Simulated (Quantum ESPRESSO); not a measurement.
Output of a Quantum ESPRESSO run (abridged):

```
     G-vector sticks info
     --------------------
     sticks:   dense  smooth     PW     G-vecs:    dense   smooth      PW
     Sum        2567    2053    631                71005    50705    8717

     bravais-lattice index     =            7
     lattice parameter (alat)  =       9.6094  a.u.
     unit-cell volume          =    1484.3627 (a.u.)^3
     number of atoms/cell      =            7
     number of atomic types    =            3
     number of electrons       =        56.00
     number of Kohn-Sham states=           36
     kinetic-energy cutoff     =      40.0000  Ry
     charge density cutoff     =     200.0000  Ry
     scf convergence threshold =      1.0E-10
     mixing beta               =       0.5000
     number of iterations used =            8  plain     mixing
     Exchange-correlation= SLA  PZ   NOGX NOGC
                           (   1   1   0   0   0   0   0)

     crystal axes: (cart. coord. in units of alat)
               a(1) = (   0.500000  -0.500000   1.672811 )
               a(2) = (   0.500000   0.500000   1.672811 )
               a(3) = (  -0.500000  -0.500000   1.672811 )

     reciprocal axes: (cart. coord. in units 2 pi/alat)
               b(1) = (  1.000000 -1.000000  0.000000 )
               b(2) = (  0.000000  1.000000  0.298898 )
               b(3) = ( -1.000000  0.000000  0.298898 )

     ./ba_lda_v1.uspp.F.UPF
     Pseudo is Ultrasoft + core correction, Zval = 10.0
     Using radial grid of  907 points,  7 beta functions with:
     Q(r) pseudized with  6 coefficients,  rinner =    1.700   1.700   1.700
                                                       1.700   1.700   1.700
                                                       1.700

     ./as_lda_v1.uspp.F.UPF
     Pseudo is Ultrasoft + core correction, Zval =  5.0
     Using radial grid of  875 points,  6 beta functions with:
     Q(r) pseudized with  8 coefficients,  rinner =    1.300   1.300   1.300
   [... lines left out ...]

   Crystallographic axes

     site n.     atom                  positions (cryst. coord.)
         1        Ba     tau(   1) = (  0.0000000  0.6753900  0.6753900  )
         2        Ba     tau(   2) = (  0.0000000  0.3246100  0.3246100  )
         3        Ba     tau(   3) = ( -0.5000000  0.0000000  0.5000000  )
         4        Ba     tau(   4) = ( -0.5000000  0.5000000  0.0000000  )
         5        As     tau(   5) = (  0.0000000  0.8643800  0.8643800  )
         6        As     tau(   6) = (  0.0000000  0.1356200  0.1356200  )
         7        O      tau(   7) = (  0.0000000  0.5000000  0.5000000  )

     number of k points=    13
                       cart. coord. in units 2pi/alat
        k(    1) = (   0.0000000   0.0000000   0.0000000), wk =   0.0312500
        k(    2) = (  -0.2500000   0.0000000   0.0747245), wk =   0.2500000
        k(    3) = (   0.5000000   0.0000000  -0.1494490), wk =   0.1250000
   [... 10 lines left out ...]

     Dense  grid:    71005 G-vectors     FFT dimensions: (  80,  80,  80)

     Smooth grid:    50705 G-vectors     FFT dimensions: (  72,  72,  72)

     Initial potential from superposition of free atoms

     starting charge      55.9487, renormalised to      56.0000

     negative rho (up, down):  3.889E-01 0.000E+00
     Self-consistent Calculation

     iteration #  1     ecut=    40.00 Ry     beta= 0.50
     Davidson diagonalization with overlap

---- Real-time Memory Report at c_bands before calling an iterative solver
           471 MiB given to the printing process from OS
           141 MiB allocation reported by mallinfo(arena+hblkhd)
------------------
     ethr =  1.00E-02,  avg # of iterations =  2.0

     negative rho (up, down):  3.754E-01 0.000E+00

     total energy              =    -393.48705756 Ry
     estimated scf accuracy    <       1.19039406 Ry

     iteration #  2     ecut=    40.00 Ry     beta= 0.50
     Davidson diagonalization with overlap

---- Real-time Memory Report at c_bands before calling an iterative solver
           549 MiB given to the printing process from OS
           174 MiB allocation reported by mallinfo(arena+hblkhd)
------------------
     ethr =  2.13E-03,  avg # of iterations =  3.7

     negative rho (up, down):  3.700E-01 0.000E+00

     total energy              =    -393.49450859 Ry
   [... lines left out ...]
     estimated scf accuracy    <       0.12596159 Ry

   [... 10 blocks of this kind left out ...]

     iteration # 14     ecut=    40.00 Ry     beta= 0.50
     Davidson diagonalization with overlap

---- Real-time Memory Report at c_bands before calling an iterative solver
           562 MiB given to the printing process from OS
           186 MiB allocation reported by mallinfo(arena+hblkhd)
------------------
     ethr =  3.84E-12,  avg # of iterations =  4.0

     negative rho (up, down):  3.560E-01 0.000E+00

     total energy              =    -393.94814020 Ry
     estimated scf accuracy    <          2.0E-10 Ry

     iteration # 15     ecut=    40.00 Ry     beta= 0.50
     Davidson diagonalization with overlap

---- Real-time Memory Report at c_bands before calling an iterative solver
           562 MiB given to the printing process from OS
           186 MiB allocation reported by mallinfo(arena+hblkhd)
------------------
     ethr =  3.66E-13,  avg # of iterations =  4.2

     negative rho (up, down):  3.560E-01 0.000E+00
     End of self-consistent calculation

          k = 0.0000 0.0000 0.0000 (  6417 PWs)   bands (ev):

   -20.0329 -19.9885 -19.4889 -19.1021  -9.0691  -5.5975  -5.5338  -5.5338
    -5.2251  -5.2251  -5.2168  -4.9828  -4.9828  -4.5600  -4.3849  -4.0251
    -4.0251  -1.2812  -0.7929   4.9143   5.8310   6.2535   6.2535   6.9353
     6.9353   7.5475   7.5907   7.5907   8.7360   8.7757   9.1354   9.2414
     9.3687   9.3687   9.9842  10.9352

     occupation numbers
     1.0000   1.0000   1.0000   1.0000   1.0000   1.0000   1.0000   1.0000
     1.0000   1.0000   1.0000   1.0000   1.0000   1.0000   1.0000   1.0000
     1.0000   1.0000   1.0000   1.0000   1.0000   1.0000   1.0000   1.0000
     1.0000   1.0000   1.0000   1.0000   0.0000   0.0000   0.0000   0.0000
     0.0000   0.0000   0.0000   0.0000

          k =-0.2500 0.0000 0.0747 (  6349 PWs)   bands (ev):

   -20.0227 -19.9929 -19.4318 -19.1572  -9.3302  -5.5928  -5.4051  -5.3187
    -5.2400  -5.1837  -5.1166  -4.9767  -4.9160  -4.5718  -4.4133  -4.2541
    -3.9674  -1.0365  -0.8030   4.7515   5.2244   6.1573   6.1915   6.5374
     6.6558   6.7519   7.2494   7.4476   9.1081   9.2731   9.5260   9.6846
    10.1099  10.1768  10.7710  11.5619

     occupation numbers
     1.0000   1.0000   1.0000   1.0000   1.0000   1.0000   1.0000   1.0000
     1.0000   1.0000   1.0000   1.0000   1.0000   1.0000   1.0000   1.0000
     1.0000   1.0000   1.0000   1.0000   1.0000   1.0000   1.0000   1.0000
     1.0000   1.0000   1.0000   1.0000   0.0000   0.0000   0.0000   0.0000
     0.0000   0.0000   0.0000   0.0000

   [... 11 blocks of this kind left out ...]

     highest occupied, lowest unoccupied level (ev):     7.7730    8.2660

!    total energy              =    -393.94814020 Ry
     estimated scf accuracy    <          8.8E-12 Ry

     The total energy is the sum of the following terms:
     one-electron contribution =     -58.06172791 Ry
     hartree contribution      =      53.62300292 Ry
     xc contribution           =    -180.64846337 Ry
     ewald contribution        =    -208.86095183 Ry

     convergence has been achieved in  15 iterations

     negative rho (up, down):  3.560E-01 0.000E+00

     Forces acting on atoms (cartesian axes, Ry/au):

     atom    1 type  1   force =    -0.00000000    0.00000000   -0.00186506
     atom    2 type  1   force =     0.00000000    0.00000000    0.00186506
     atom    3 type  1   force =    -0.00000000    0.00000000    0.00000000
     atom    4 type  1   force =    -0.00000000    0.00000000    0.00000000
     atom    5 type  2   force =     0.00000000    0.00000000   -0.00025465
     atom    6 type  2   force =    -0.00000000    0.00000000    0.00025465
     atom    7 type  3   force =    -0.00000000    0.00000000    0.00000000

     Total force =     0.002662     Total SCF correction =     0.000004

     negative rho (up, down):  3.560E-01 0.000E+00
          total   stress  (Ry/bohr**3)                   (kbar)     P=       -5.09
  -0.00002899   0.00000000  -0.00000000           -4.26        0.00       -0.00
   0.00000000  -0.00002899   0.00000000            0.00       -4.26        0.00
  -0.00000000   0.00000000  -0.00004587           -0.00        0.00       -6.75

   JOB DONE.
```

**Question.** Reconstruct the input of this run.

**Answer.** Other spellings and defaults could give the same log, and not every line can be read from it. The input that was run (DFT, LDA (PZ), plane waves, GBRV 1.5 ultrasoft (LDA) pseudopotentials):

```fortran
&CONTROL
    calculation = 'scf',
    prefix = 'ba4as2o',
    outdir = './out',
    pseudo_dir = './',
    verbosity = 'high',
    tprnfor = .true.,
    tstress = .true.,
/
&SYSTEM
    ibrav = 7,
    A = 5.08509200,
    C = 17.01280000,
    nat = 7,
    ntyp = 3,
    ecutwfc = 40,
    ecutrho = 200,
    occupations = 'fixed',
    nbnd = 36,
/
&ELECTRONS
    conv_thr = 1.0d-10,
    mixing_beta = 0.5,
/
ATOMIC_SPECIES
Ba   137.3270  ba_lda_v1.uspp.F.UPF
As    74.9216  as_lda_v1.uspp.F.UPF
O     15.9990  o_lda_v1.2.uspp.F.UPF
ATOMIC_POSITIONS {angstrom}
Ba    0.00000000    0.00000000   11.49027499
Ba    0.00000000    0.00000000    5.52252501
Ba   -2.54254600    0.00000000    0.00000000
Ba    0.00000000    2.54254600    0.00000000
As    0.00000000    0.00000000   14.70552406
As    0.00000000    0.00000000    2.30727594
O     0.00000000    0.00000000    8.50640000
K_POINTS {automatic}
4 4 4  0 0 0
```

The starting cell comes from a database of computed structures (which also holds hypothetical and non-ambient phases and stackings), without a prior relaxation at this level. Its lattice was rescaled by a random factor within 2.5 % of one.
